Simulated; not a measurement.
System: zinc-blende ZnO (metastable phase). Method: BLYP (plane waves, PAW).

Numerical settings: plane-wave cutoff 520 eV, 12×12×12 k mesh, Fermi–Dirac smearing 0.01 eV, scalar-relativistic PAW data made under PBE.

Response to compression and expansion:

| V (Å³/atom) | P (GPa) | direct gap at Γ (eV) |
|---|---|---|
| 11.952 | 8.51 | 0.839 |
| 12.206 | 5.35 | 0.803 |
| 12.461 | 2.53 | 0.768 |
| 12.715 | 0.00 | 0.733 |
| 12.969 | -2.27 | 0.698 |
| 13.224 | -4.30 | 0.664 |
| 13.478 | -6.12 | 0.630 |

A straight line through the gaps at Γ against ln V gives a volume deformation potential dE_g(Γ)/d ln V of -1.7 eV: the gap at Γ widens under compression.

Measured, for comparison: band gap 3.27 eV (temperature not stated, no zero-point or thermal correction, thin film (phase not grown in bulk); the source names no primary; as tabulated in Aras and Kılıç (2014), arXiv:1312.4272).

Note: the relaxation could not lower the start's symmetry, so the cell can be a saddle point above a distorted one.
